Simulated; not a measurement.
```
CELL_PARAMETERS angstrom
      4.21475     0.00000     0.00000
      0.00000     5.95575     0.00000
      0.00000     0.00000    28.05206
ATOMIC_POSITIONS crystal
  Ge 0.00000 0.00043 0.00161
  Ge 0.50000 0.24476 0.99856
  Ge 0.50000 0.48817 0.07168
  Ge 0.00000 0.73377 0.07167
  Ge 0.00000 0.99147 0.14326
  Ge 0.50000 0.23709 0.14366
  Ge 0.50000 0.49129 0.21526
  Ge 0.00000 0.73698 0.21526
  Ge 0.00000 0.99147 0.28726
  Ge 0.50000 0.23709 0.28686
  Ge 0.50000 0.48817 0.35884
  Ge 0.00000 0.73377 0.35885
  Ge 0.00000 0.00043 0.42892
  Ge 0.50000 0.24476 0.43197
  Al 0.50000 0.50969 0.50230
  As 0.00000 0.75490 0.50271
  Al 0.00000 0.01523 0.57343
  As 0.50000 0.25722 0.57387
  Al 0.50000 0.51276 0.64460
  As 0.00000 0.75608 0.64414
  Al 0.00000 0.01262 0.71526
  As 0.50000 0.25596 0.71526
  Al 0.50000 0.51276 0.78593
  As 0.00000 0.75608 0.78638
  Al 0.00000 0.01523 0.85710
  As 0.50000 0.25722 0.85665
  Al 0.50000 0.50969 0.92822
  As 0.00000 0.75490 0.92782
```

Levels used, each named beside its values: PBE (plane waves to 420 eV, PAW); HSE06 (plane waves to 420 eV, PAW); HSE06 with spin-orbit coupling (plane waves to 420 eV, PAW). Geometries and values that name no level are of the first. Values not marked SOC have no spin–orbit coupling; PBE gaps are too small against experiment. Its k-point mesh 7×5×1, Fermi–Dirac width 0.01 eV. HSE06 ran on meshes of its own (4×3×1); its edges and gaps are taken over the mesh and over extra points off it, mostly where PBE has its edges.

### Question
This cell holds two materials in layers. Name them, and give its gap.

### Answer
A (110) superlattice of 7 layers of Ge and 7 of AlAs (both in the zinc blende type), in-plane lattice that of InP; the cell holds Ge14Al7As7.
- strain of bulk Ge held on this lattice, in plane and along the normal = +3.46 and +3.37 %, then -1.22 %
- strain of bulk AlAs held on this lattice, in plane and along the normal = +4.05 and +3.97 %, then -1.87 %
- PBE gap of the superlattice over the mesh and listed points off it = under 0.05 eV
- HSE06 gap of the superlattice over the mesh and listed points off it = 0.38 eV
- HSE06+SOC gap of the superlattice over the mesh and listed points off it = 0.33 eV
